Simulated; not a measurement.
One base run on MgAl2O4 (Fd-3m, 14 atoms in the cell) and variants with one or two settings moved

```
MgAl2O4
1.0
    0.00000     4.12989     4.12989
    4.12989     0.00000     4.12989
    4.12989     4.12989     0.00000
Mg Al O
2 4 8
Direct
  0.25000   0.25000   0.25000
  0.00000   0.00000   0.00000
  0.12500   0.62500   0.62500
  0.62500   0.62500   0.12500
  0.62500   0.12500   0.62500
  0.62500   0.62500   0.62500
  0.86128   0.86128   0.86128
  0.83384   0.38872   0.38872
  0.86128   0.86128   0.41616
  0.38872   0.83384   0.38872
  0.41616   0.86128   0.86128
  0.38872   0.38872   0.38872
  0.86128   0.41616   0.86128
  0.38872   0.38872   0.83384
```

Base run A: PBE, PAW files, self-consistent single point.

Its settings: basis.ecutwfc = 420 eV; kpoints.mp_grid.grid = 4 4 4; hamiltonian.xc = pbe; hamiltonian.pseudopotentials = {kind: paw} (the program's default PAW files); scf.occupations.method = gaussian; scf.occupations.width = 0.05 eV.

The starting cell comes from a database of computed structures (which also holds hypothetical and non-ambient phases and stackings), without a prior relaxation at this level. Its lattice was rescaled by a random factor within 2.5 % of one. In the base run, with a pressure of about -6 GPa the cell is away from its equilibrium volume at this level. The program's pressure includes its estimate of the finite-basis (Pulay) stress.

ΔF is the free energy per atom less that of run A. A dash stands where there is no value to compare (another energy zero or no entropy term, no result, no spin, no clean gap, or a mesh too coarse for one). Absolute energies have different zeros for different potentials, functionals, Hubbard and dispersion terms and are not compared across them.

The gap on the mesh is read only at the k-points of each run. The shifted mesh of run B leaves out Γ, where the conduction band has its minimum, so its gap comes out too large; the bands themselves hardly change.

Runs:
- B: kpoints.mp_grid.shift: default → 0 0 0.5
- C: kpoints.mp_grid.grid: 4 4 4 → 11 11 11
- D: hamiltonian.dispersion: default → d3bjatm [PBE-D3BJ-ATM]
- E: scf.mixing.preconditioner: default (the program chose Resta) → local_kerker
- F: scf.self_checks: default → high
- G: scf.mixing.algorithm: default (the program chose MSR1) → msr1

```
run  ΔF (meV/atom)  pressure (GPa)  largest force (eV/Å)  gap on the mesh (eV)  k-points
---  -------------  --------------  --------------------  --------------------  --------
A             0.00           -5.81                 0.090                 4.835         8
B            -0.01           -5.81                 0.091                 5.104        10
C             0.00           -5.81                 0.090                 4.824        56
D                –           -8.85                 0.086                 4.835         8
E             0.00           -5.81                 0.090                 4.835         8
F             0.00           -5.81                 0.090                 4.835         8
G             0.00           -5.81                 0.090                 4.835         8
```

Run B against A: The free energy stays essentially unchanged (within 1 meV/atom), the pressure stays at -5.81 GPa, the largest force moves little (0.090 to 0.091 eV/Å) and the gap on the mesh goes from 4.835 to 5.104 eV.

Run E against A: The free energy stays essentially unchanged (within 1 meV/atom), the pressure stays at -5.81 GPa, the largest force stays at 0.090 eV/Å and the gap on the mesh stays at 4.835 eV.

Keys are those of the program.
